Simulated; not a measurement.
**By hand: energy of configuration A over configuration B**

This concerns the energy of configuration A over configuration B. The value is E(A) − E(B).

A: a supercell of 64 sites of Si (diamond, Fd-3m) with Be on a Si site (1 H at 1.37 Å and 4 Si at 2.18–2.29 Å); H off the lattice sites (1 Be at 1.37 Å); the closest two of these centres are 1.4 Å apart; an odd number of electrons; spin state with PBE: no moments.

B: a supercell of 64 sites of Si (diamond, Fd-3m) with Be on a Si site (1 H at 1.48 Å and 3 Si at 2.20 Å); H off the lattice sites (1 Be at 1.48 Å and 1 Si at 1.51 Å); the closest two of these centres are 1.5 Å apart; an odd number of electrons; spin state with PBE: no moments.

Setting: static, neutral cells (PAW) whose structures rest at the PBE level. The program runs with its default PAW set. Other levels take these structures. The lattices are those relaxed with PBE, so at other levels the solids can be strained, which adds to the spread. Larger cells are relaxed from a start prepared with the learned potential CHGNet till forces fall under 0.03 eV/Å, which some starts already meet. A dispersion term (D3(BJ), or D4 for r2SCAN) was computed beside these levels and is taken off wherever the name lacks it. Cell A has symmetry R3m within 0.02 Å and got no random move, so less symmetric positions, which may lie lower, weren't tried. Cell B has symmetry R3m within 0.02 Å and got no random move, so less symmetric positions, which may lie lower, weren't tried.

Total energies of the cells in eV, at zero smearing width. They compare only within one column; the weights balance every element.

| cell | atoms | weight | PBE | RPBE |
|---|---|---|---|---|
| A: Si:Be_Si + H_i | 65 | +1 | -40162.29445 | -40358.08466 |
| B: Si:Be_Si + H_i | 65 | −1 | -40162.85244 | -40358.66425 |

PBE: (-40162.29445) − (-40162.85244) = 0.558 eV.

RPBE: (-40358.08466) − (-40358.66425) = 0.580 eV.

What follows from the PBE value: With equal degeneracies and no entropy terms, the ratio of A to B in equilibrium is exp(−ΔE/k_BT) with ΔE = 0.558 eV: 4.2×10^-10 at 300 K and 1.5×10^-3 at 1000 K.
